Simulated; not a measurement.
Starting structure for C on the 1x1 (110) surface of bcc Ta, one in a 2x1 cell, started at the site 'hollow Ta-Ta-Ta'.

```yaml
crystal:
  lattice:
    - [5.74873, 0.00000, 0.00000]
    - [-0.95812, 2.70998, 0.00000]
    - [0.00000, 0.00000, 26.50000]
  atoms:
    - { symbol: Ta, position: [0.25000, 0.50000, 0.37115] }
    - { symbol: Ta, position: [0.75000, 0.50000, 0.37115] }
    - { symbol: Ta, position: [0.00000, 0.00000, 0.45545] }
    - { symbol: Ta, position: [0.50000, 0.00000, 0.45545] }
    - { symbol: Ta, position: [0.25000, 0.50000, 0.54455] }
    - { symbol: Ta, position: [0.75000, 0.50000, 0.54455] }
    - { symbol: Ta, position: [0.00000, 0.00000, 0.62885] }
    - { symbol: Ta, position: [0.50000, 0.00000, 0.62885] }
    - { symbol: C, position: [0.18750, 0.62500, 0.69752] }
```

Method: PBE (plane waves to 420 eV, PAW).

Model: 9-atom slab, 6.8 Å thick at the start under the adsorbate (thin: gaps and levels are the slab's own), 5x10x1 mesh, Fermi-Dirac 0.1 eV, dipole correction, 4 atoms held, the rest relaxed; no symmetry held; no spin, no spin-orbit, no U, no dispersion correction. Held atoms (counted from 1): 1, 2, 3, 4.

### Question
Which atoms move most when this structure relaxes, how far, and what energy is gained?

### Answer
the energy falls by 3.81 eV. At the end it is bonded to 5 Ta. In PBE it is, or lies within 0.03 eV of, the lowest of the starts that converged. Moves over a fifth of the largest (Å, atoms counted from 1):

```
atom     Δx     Δy     Δz
----  -----  -----  -----
C9     0.48  -0.34  -1.47
Ta7    0.04  -0.42   0.13
Ta8   -0.03   0.42   0.13
```

Path of the relaxation:

| step | E − E_final (eV) | largest force component (eV/Å) |
|---|---|---|
| 1 | 3.807 | 3.849 |
| 2 | 2.487 | 3.592 |
| 4 | 1.356 | 0.456 |
| 5 | 1.132 | 1.021 |
| 7 | 0.318 | 1.195 |
| 8 | 0.112 | 0.867 |
| 11 | 0.001 | 0.044 |
| 12 | 0.000 | 0.019 |
